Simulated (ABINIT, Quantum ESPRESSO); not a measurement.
A Quantum ESPRESSO input for a self-consistent single point of TlCl (P1, 2 atoms in the cell) (DFT, PBE, plane waves, PSlibrary PAW (PBE) pseudopotentials):

```fortran
&control
  calculation = 'scf'
  prefix = 'scf'
  outdir = './work'
  pseudo_dir = './'
  tprnfor = .true.
  tstress = .true.
/
&system
  ibrav = 0
  nat = 2
  ntyp = 2
  ecutwfc = 50
  ecutrho = 300
  occupations = 'smearing'
  smearing = 'fd'
  degauss = 0.00147
/
&electrons
  conv_thr = 1e-10
  mixing_beta = 0.4
/
ATOMIC_SPECIES
Tl   204.3800  Tl.pbe-dn-kjpaw_psl.1.0.0.UPF
Cl    35.4500  Cl.pbe-nl-kjpaw_psl.1.0.0.UPF
CELL_PARAMETERS angstrom
   3.84000000     0.00000000     0.00000000
   0.00000000     3.84000000     0.00000000
   0.00000000     0.00000000     3.84000000
ATOMIC_POSITIONS crystal
Tl    0.00453400    0.00601800   -0.00096100
Cl    0.49546600    0.49398200    0.50096100
K_POINTS automatic
7 7 7  0 0 0
```

Problem. Translate this input to ABINIT.

Solution. This is the input that was run; spellings and numerical settings could be chosen otherwise.

```
# TlCl, PseudoDojo nc-sr-05 PBE standard
pp_dirpath "./"
pseudos "Tl.upf, Cl.upf"
acell 3*1.0
rprim
         7.2565483186    0.0000000000    0.0000000000
         0.0000000000    7.2565483186    0.0000000000
         0.0000000000    0.0000000000    7.2565483186
natom 2
ntypat 2
znucl 81 17
typat 1 2
xcart
         0.0329011901    0.0436699078    7.2495747756
         3.5953729692    3.5846042515    3.6352477022
ecut 30 Ha
occopt 3
tsmear 0.02 eV
nband 15
kptopt 1
ngkpt 7 7 7
nshiftk 1
shiftk 0 0 0
nstep 50
tolvrs 1.0e-11
prtwf 0
prtden 0
enunit 2
```

Basis settings and potentials, where a program has them, do not carry over. This input uses DFT, PBE, plane waves, norm-conserving pseudopotentials (PseudoDojo nc-sr-05 PBE standard). Both were run: pressure 0.92 GPa in Quantum ESPRESSO and 1.09 in ABINIT; largest force 0.015 eV/Å in Quantum ESPRESSO and 0.014 in ABINIT; gap on the mesh 2.550 eV in Quantum ESPRESSO and 2.550 in ABINIT.

On ABINIT: the starting cell has typed, rounded lattice constants, without a prior relaxation at this level. For this run, on top of that: atoms moved at random. Spin-orbit coupling is off.

On Quantum ESPRESSO: the starting cell has typed, rounded lattice constants, without a prior relaxation at this level. For this run, on top of that: atoms moved at random. Spin-orbit coupling is off.
